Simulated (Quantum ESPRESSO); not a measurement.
Quantum ESPRESSO run on ZnS (P6_3mc, 12 atoms in the cell): self-consistent single point.

Method: PBE, GBRV 1.5 ultrasoft (PBE) pseudopotentials (plane waves; Quantum ESPRESSO).

The change in words: lattice scaled by 1.015; ecutwfc: 50 Ry → 30 Ry; ecutrho: 250 Ry → 150 Ry. Reference geometry:
```
CELL_PARAMETERS angstrom
      3.71771     0.00000     0.00000
     -1.85885     3.21963     0.00000
      0.00000     0.00000    18.23605
ATOMIC_POSITIONS crystal
  Zn 0.33333 0.66667 0.83326
  Zn 0.66667 0.33333 0.33326
  Zn 0.66667 0.33333 0.66686
  Zn 0.33333 0.66667 0.16686
  Zn 0.00000 0.00000 0.49994
  Zn 0.00000 0.00000 0.99994
  S  0.33333 0.66667 0.95812
  S  0.66667 0.33333 0.45812
  S  0.66667 0.33333 0.79171
  S  0.33333 0.66667 0.29171
  S  0.00000 0.00000 0.62511
  S  0.00000 0.00000 0.12511
```

Reference input (self-consistent single point, DFT, PBE, plane waves, GBRV 1.5 ultrasoft (PBE) pseudopotentials): ecutwfc = 50 Ry; ecutrho = 250 Ry; occupations = fixed; potentials = {Zn: zn_pbe_v1.uspp.F.UPF, S: s_pbe_v1.4.uspp.F.UPF}; K_POINTS = automatic 4 4 1 0 0 0; nbnd = 80; conv_thr = 1e-10 Ry; mixing_beta = 0.7. This run's input differs from it in these lines:

```diff
@@ -10,8 +10,8 @@
    ibrav = 4
-   A = 3.7177109019
-   C = 18.2360540000
+   A = 3.7734764558
+   C = 18.5095950000
    nat = 12
    ntyp = 2
-   ecutwfc = 50
-   ecutrho = 250
+   ecutwfc = 30
+   ecutrho = 150
    occupations = 'fixed'
```

Log, with long lists cut:

```
     Self-consistent Calculation

     iteration #  1     ecut=    30.00 Ry     beta= 0.70

     Threshold (ethr) on eigenvalues was too large:
     Diagonalizing with lowered threshold

     total energy              =   -2913.96137327 Ry
     estimated scf accuracy    <       0.70141059 Ry

     iteration #  2     ecut=    30.00 Ry     beta= 0.70

     total energy              =   -2914.12934887 Ry
     estimated scf accuracy    <       0.65699136 Ry

     iteration #  3     ecut=    30.00 Ry     beta= 0.70

     total energy              =   -2914.26999555 Ry
     estimated scf accuracy    <       0.01380898 Ry

   [... 8 blocks of this kind left out ...]

     iteration # 12     ecut=    30.00 Ry     beta= 0.70

     total energy              =   -2914.27340598 Ry
     estimated scf accuracy    <          2.4E-09 Ry

     iteration # 13     ecut=    30.00 Ry     beta= 0.70
     End of self-consistent calculation

     highest occupied, lowest unoccupied level (ev):     7.2692    9.5821

!    total energy              =   -2914.27340598 Ry
     estimated scf accuracy    <          2.3E-11 Ry

     convergence has been achieved in  13 iterations

     Forces acting on atoms (cartesian axes, Ry/au):

     atom    1 type  1   force =     0.00000000   -0.00000000    0.00059811
     atom    2 type  1   force =     0.00000000    0.00000000    0.00059811
     atom    3 type  1   force =     0.00000000    0.00000000    0.00043977
     atom    4 type  1   force =     0.00000000    0.00000000    0.00043977
     atom    5 type  1   force =     0.00000000    0.00000000    0.00108043
     atom    6 type  1   force =     0.00000000    0.00000000    0.00108043
   [... lines left out ...]

     Total force =     0.002555     Total SCF correction =     0.000018

          total   stress  (Ry/bohr**3)                   (kbar)     P=     -227.97
  -0.00154281   0.00000000   0.00000000         -226.96        0.00        0.00
   0.00000000  -0.00154281   0.00000000            0.00     -226.96        0.00
   0.00000000   0.00000000  -0.00156348            0.00        0.00     -230.00

   JOB DONE.
```

The run converged in 13 iterations. Against the reference run the free energy goes up by 340 meV/atom, the pressure goes from 9.01 to -22.80 GPa, the largest force goes from 0.032 to 0.028 eV/Å and the gap on the mesh goes from 2.485 to 2.313 eV. The rise in energy and the large negative pressure come from the cutoff of 30 Ry, which is too low for these potentials, and not from the stretch: the reference cell is under compression, so a small expansion alone would lower its energy.

The starting cell comes from a database of computed structures (which also holds hypothetical and non-ambient phases and stackings), without a prior relaxation at this level. Its lattice was rescaled by a random factor within 2.5 % of one. For this run, on top of that: lattice scaled by 1.015.
